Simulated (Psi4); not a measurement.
Psi4 1.11, TPSS/def2-svp: W(OMe)2(H)4 (C[O][WH4][O]C), 15 atoms. The geometry is a generated start, not checked to be a minimum at this level.

```
Property                                              Value
--------------------------  -------------------------------
task                                                 energy
method                                                 tpss
basis                                              def2-svp
memory                                                 3 GB
maxiter                                                 100
keys of the molecule block                      symmetry c1
scf_type                                       df (default)
e_convergence                               1e-06 (default)
d_convergence                               1e-06 (default)
dft_radial_points                              75 (default)
dft_spherical_points                          302 (default)
effective core potentials   those of the basis set, past Kr
basis functions                                         138
grid points                                          322769
```

```xyz
15

W      0.3000     0.0680     1.3957
O     -0.9467     0.5187     0.0649
C     -2.1158     0.6774    -0.6708
H     -2.6387     1.5999    -0.3751
H     -1.8900     0.7347    -1.7474
H     -2.7915    -0.1786    -0.4996
O      1.4100    -0.6028     0.0563
C      1.7722    -0.7850    -1.2704
H      2.1875     0.1502    -1.6843
H      2.5350    -1.5735    -1.3628
H      0.8905    -1.0768    -1.8694
H     -0.5002    -1.5329     1.4656
H     -0.8584     0.7724     2.7091
H      1.5856    -0.4370     2.6662
H      1.0604     1.6654     1.1222
```

Charge 0 and multiplicity 1 are set for this test and not shown to be the ground state.

With the defaults (diis = true, scf_initial_accelerator = adiis, damping_percentage = 0, guess = auto, which took SAD, diis_max_vecs = 10) it converges in 11 SCF iterations. One run each on 2 threads, with these changes:
- guess = sapgau
- guess = core
- diis = false, scf_initial_accelerator = none, damping_percentage = 60
- guess = sadno
- guess = gwh
- scf_initial_accelerator = none
- diis_max_vecs = 20
- guess = sap
- guess = modhuckel

Task: Which of these changes keep the SCF from converging, or lead it to another solution?

Result: No convergence: diis = false, scf_initial_accelerator = none, damping_percentage = 60 (the run ends without SCF convergence in 100 iterations). The rest reach the solution of the defaults.

```tsv
setting	SCF iterations	end
the defaults	11	same solution
diis_max_vecs = 20	11	same solution
scf_initial_accelerator = none	11	same solution
guess = sadno	13	same solution
guess = gwh	16	same solution
guess = modhuckel	16	same solution
guess = sap	17	same solution
guess = sapgau	18	same solution
guess = core	19	same solution
diis = false, scf_initial_accelerator = none, damping_percentage = 60	100	no convergence
```

1 further run of the study ended by our limits or in an error and is left out.
